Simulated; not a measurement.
**SnO: response to strain**

Start from SnO (space group P4/nmm, No. 129; a = 3.837 Å, c = 4.759 Å; layered, stacked along the Cartesian z axis). Axes: x, y, z lie along a, b, c of the conventional cell.

Strains are applied to the cell and any free atomic positions relax.

Calculations: PBE-D3(BJ), no SOC.

Notes on the quantities. energy relative to the base: free energy F; pressure: mean of the normal stresses, compression positive.

```json
[
 {"variant": "base", "shortest interatomic distance": "4.235 bohr", "energy relative to the base": "0 meV/atom", "pressure": "0.0 GPa"},
 {"variant": "uniaxial strain ε_xx = −3.00 %", "shortest interatomic distance": "4.190 bohr", "energy relative to the base": "+4.7 meV/atom", "pressure": "2.0 GPa"},
 {"variant": "uniaxial strain ε_xx = −2.40 %", "shortest interatomic distance": "4.198 bohr", "energy relative to the base": "+3.0 meV/atom", "pressure": "1.6 GPa"},
 {"variant": "uniaxial strain ε_xx = −1.80 %", "shortest interatomic distance": "4.207 bohr", "energy relative to the base": "+1.7 meV/atom", "pressure": "1.2 GPa"},
 {"variant": "uniaxial strain ε_xx = −1.20 %", "shortest interatomic distance": "4.216 bohr", "energy relative to the base": "+0.7 meV/atom", "pressure": "0.8 GPa"},
 {"variant": "uniaxial strain ε_xx = −0.60 %", "shortest interatomic distance": "4.226 bohr", "energy relative to the base": "+0.2 meV/atom", "pressure": "0.4 GPa"}
]
```

Stability against distortions was not tested. The final runs are not spin-polarised.
